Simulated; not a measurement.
**Hypothetical P4_2/nmc SnO2, pressure series**

The reference is SnO₂ (space group P4_2/nmc, No. 137; a = 3.558 Å, c = 5.403 Å; a hypothetical phase, not in the database extracts checked).

Cell and atoms are relaxed at each pressure.

All numbers come from PBEsol, no SOC.

```tsv
P (GPa)	V (Å³/atom)
-2.00	11.555
-1.00	11.474
0.29	11.377
0.70	11.348
1.50	11.290
3.00	11.188
5.00	11.061
7.49	10.915
9.99	10.780
```

A third-order Birch–Murnaghan fit to these points gives V₀ = 11.40 Å³/atom, B₀ = 152 GPa and B₀′ = 5.8. At pressure 10 GPa the volume is 94.6 % of V₀.

Between the base and pressure 10 GPa the gap moves from 0.93 eV to 1.24 eV, a mean slope of 31 meV/GPa.

Load acts through the strain it causes; cell and atoms are relaxed under it. No phonon test of stability was made. Competing high-pressure phases were not computed. No dispersion term is included in the PBEsol runs.
